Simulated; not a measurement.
Start of a relaxation of AlN (wurtzite start, 16-atom cell) (held in this type by symmetry, stable or not):

```
CELL_PARAMETERS angstrom
      6.26000     0.00000     0.00000
      0.00000     5.42132     0.00000
      0.00000     0.00000     5.02000
ATOMIC_POSITIONS crystal
  Al 0.00000 0.33333 0.00000
  Al 0.50000 0.33333 0.00000
  Al 0.25000 0.83333 0.00000
  Al 0.75000 0.83333 0.00000
  Al 0.25000 0.16667 0.50000
  Al 0.75000 0.16667 0.50000
  Al 0.50000 0.66667 0.50000
  Al 0.00000 0.66667 0.50000
  N  0.00000 0.33333 0.37600
  N  0.50000 0.33333 0.37600
  N  0.25000 0.83333 0.37600
  N  0.75000 0.83333 0.37600
  N  0.25000 0.16667 0.87600
  N  0.75000 0.16667 0.87600
  N  0.50000 0.66667 0.87600
  N  0.00000 0.66667 0.87600
```

All values below come from PBE (plane waves to 420 eV, PAW). Spin–orbit coupling is left out. Its k-point mesh 3×4×4, Fermi–Dirac width 0.01 eV.

Held fixed: nothing of the cell; free forces relaxed under 0.03 eV/Å.

### Question
What does it relax into, and how much energy is released?

### Answer
The energy falls by 0.038 eV, and the end has space group P6_3mc, which the start had and the run cannot lower.

```
CELL_PARAMETERS angstrom
      6.26043     0.00000     0.00000
      0.00000     5.42122     0.00000
      0.00000     0.00000     5.01800
ATOMIC_POSITIONS crystal
  Al 0.00000 0.33333 0.99723
  Al 0.50000 0.33333 0.99723
  Al 0.25000 0.83333 0.99723
  Al 0.75000 0.83333 0.99723
  Al 0.25000 0.16667 0.49723
  Al 0.75000 0.16667 0.49723
  Al 0.50000 0.66667 0.49723
  Al 0.00000 0.66667 0.49723
  N  0.00000 0.33332 0.37877
  N  0.50000 0.33332 0.37877
  N  0.25000 0.83332 0.37877
  N  0.75000 0.83332 0.37877
  N  0.25000 0.16668 0.87877
  N  0.75000 0.16668 0.87877
  N  0.50000 0.66668 0.87877
  N  0.00000 0.66668 0.87877
```
